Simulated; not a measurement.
For TeO2 (P4₁2₁2, No. 92), PBE-D3(BJ) (PAW) gives:

| Item | Value |
|---|---|
| equilibrium lattice constant a | 4.865 Å |
| c axis length | 7.536 Å |
| enthalpy of formation | -1.042 eV/atom |

Task: What does r²SCAN (PAW) give for the same quantities?

Result: 
- lattice constant a: 4.844 Å (shrinks by 0.4 %)
- lattice parameter c: 7.704 Å (grows by 2.2 %)
- formation enthalpy: -1.056 eV/atom (moves by -0.014 eV/atom)

Changes are worked out from the printed values.

Unless a cell is named, each level is at its own relaxed cell (PBE-D3(BJ) 14.86, r²SCAN 15.07 Å³/atom).

Levels without +SOC leave out spin–orbit coupling, which shifts energies and cells of such heavy elements.

The program's density-functional and Hartree–Fock values are scalar-relativistic unless marked +SOC, with PAW data made under PBE.
